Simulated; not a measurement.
Here is the system:

```
CELL_PARAMETERS angstrom
      0.04325     2.72388     2.62217
      2.72388     0.04325     2.62217
      2.76714     2.76714     0.00000
ATOMIC_POSITIONS crystal
  Zn 0.00286 0.00286 0.99714
  S  0.24714 0.24714 0.25286
```

All values below come from PBE with spin-orbit coupling, rigid bands (plane waves, PAW). Condition of this run: uniaxial stress along [110] of -3 GPa (compression positive) (the target of the relaxation). Cell: cell and atoms relaxed with PBEsol, then loaded as said.

Task: What conductivity effective mass do dilute electrons have at 300 K?

Result: 0.186 mₑ along each of the cubic axes x, y and z. In the xy plane it is not isotropic: the electrons are lighter along [110], the stress axis, and heavier along [1-10].

Task: Predict the hole conductivity mass (n e² τ/σ) at 300 K along the cubic axes x, y and z.

Result: 0.79 (x), 0.79 (y), 0.72 (z) mₑ. These are not the extremes: the conductivity tensor has a sizeable negative xy term, so holes are heavier along [110] and lighter along [1-10].

Task: And the band gap?

Result: 2.07 eV at this level; semilocal functionals usually fall short of the measured gap.

Rigid bands, one relaxation time for all states, no polarons. Geometry: cell and atoms relaxed with PBEsol.

This is zincblende ZnS (space group No. 216), the form stable at room temperature and pressure; the stress along [110] lowers its symmetry to Imm2.
